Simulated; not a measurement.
Consider TiAl (space group P4/mmm, No. 123; a = 2.824 Å, c = 4.075 Å; relaxed with 0.1 eV smearing). Axes: x, y, z lie along a, b, c of the conventional cell.

Level of theory: PBE (plane waves to 420 eV, PAW, spin-orbit coupling left out).

The change: the cell is compressed by 1.00 % along x with no lateral relaxation, atoms relaxed at fixed cell.

**Question.** Predict the stress tensor and what it implies for the stiffness.

**Answer.** Stress of the strained cell less that of the base (GPa, compression positive):
```
    2.0     0.0     0.0
    0.0     0.6     0.0
    0.0     0.0     0.9
```

Then −Δσ_ii/ε with ε = -0.0100 gives relaxed-ion elastic constants: C11 ≈ 205 GPa, C12 ≈ 59 GPa and C13 ≈ 86 GPa.

No phonon test of stability was made. All final runs are without spin polarisation.

The program is a quantum-chemistry and plane-wave code.
